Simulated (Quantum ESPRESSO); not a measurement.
Worked example: self-consistent single point of RbCl (Fm-3m, 2 atoms in the cell) in Quantum ESPRESSO.

Method: PBEsol, GBRV 1.5 ultrasoft (PBESOL) pseudopotentials (plane waves; Quantum ESPRESSO).

```xyz
2
Lattice="0.0000 3.2276 3.2276 3.2276 0.0000 3.2276 3.2276 3.2276 0.0000" Properties=species:S:1:pos:R:3 pbc="T T T"
Rb     0.0000     0.0000     0.0000
Cl     3.2276     3.2276     3.2276
```

Reference input (self-consistent single point, DFT, PBE, plane waves, GBRV 1.5 ultrasoft (PBE) pseudopotentials): ecutwfc = 40 Ry; ecutrho = 200 Ry; occupations = smearing; smearing = fermi-dirac; degauss = 0.000734986 Ry; potentials = {Rb: rb_pbe_v1.uspp.F.UPF, Cl: cl_pbe_v1.4.uspp.F.UPF}; K_POINTS = automatic 9 9 9 0 0 0; conv_thr = 1e-08 Ry; mixing_beta = 0.3. This run's input differs from it in these lines:

```diff
@@ -23,4 +23,4 @@
 ATOMIC_SPECIES
-Rb    85.4678  rb_pbe_v1.uspp.F.UPF
-Cl    35.4500  cl_pbe_v1.4.uspp.F.UPF
+Rb    85.4678  rb_pbesol_v1.uspp.F.UPF
+Cl    35.4500  cl_pbesol_v1.4.uspp.F.UPF
 ATOMIC_POSITIONS crystal
```

Output, abridged:

```
     Self-consistent Calculation

     iteration #  1     ecut=    40.00 Ry     beta= 0.30

---- Real-time Memory Report at c_bands before calling an iterative solver
           113 MiB given to the printing process from OS
            33 MiB allocation reported by mallinfo(arena+hblkhd)
------------------

     Threshold (ethr) on eigenvalues was too large:
     Diagonalizing with lowered threshold

---- Real-time Memory Report at c_bands before calling an iterative solver
           129 MiB given to the printing process from OS
            38 MiB allocation reported by mallinfo(arena+hblkhd)
------------------

   [... lines left out ...]
           135 MiB given to the printing process from OS
            45 MiB allocation reported by mallinfo(arena+hblkhd)
------------------

     negative rho (up, down):  8.337E-02 0.000E+00

     total energy              =     -86.60928745 Ry
     estimated scf accuracy    <       0.00000042 Ry

     iteration #  8     ecut=    40.00 Ry     beta= 0.30

---- Real-time Memory Report at c_bands before calling an iterative solver
           136 MiB given to the printing process from OS
            45 MiB allocation reported by mallinfo(arena+hblkhd)
------------------

     negative rho (up, down):  8.337E-02 0.000E+00
     End of self-consistent calculation

     the Fermi energy is     3.4856 ev

!    total energy              =     -86.60928760 Ry
     estimated scf accuracy    <          8.3E-09 Ry
     smearing contrib. (-TS)   =       0.00000000 Ry
     internal energy E=F+TS    =     -86.60928760 Ry

     convergence has been achieved in   8 iterations

     negative rho (up, down):  8.337E-02 0.000E+00

     Forces acting on atoms (cartesian axes, Ry/au):

     atom    1 type  1   force =     0.00000000    0.00000000   -0.00000000
     atom    2 type  2   force =    -0.00000000   -0.00000000    0.00000000

     Total force =     0.000000     Total SCF correction =     0.000000

     negative rho (up, down):  8.337E-02 0.000E+00
          total   stress  (Ry/bohr**3)                   (kbar)     P=        7.18
   0.00004884  -0.00000000  -0.00000000            7.18       -0.00       -0.00
  -0.00000000   0.00004884  -0.00000000           -0.00        7.18       -0.00
  -0.00000000  -0.00000000   0.00004884           -0.00       -0.00        7.18

   JOB DONE.
```

The run converged in 8 iterations. Against the reference run the pressure goes from 2.06 to 0.72 GPa and the gap on the mesh goes from 5.194 to 5.021 eV.

The starting cell comes from a database of computed structures (which also holds hypothetical and non-ambient phases and stackings), without a prior relaxation at this level. Its lattice was rescaled by a random factor within 2.5 % of one.
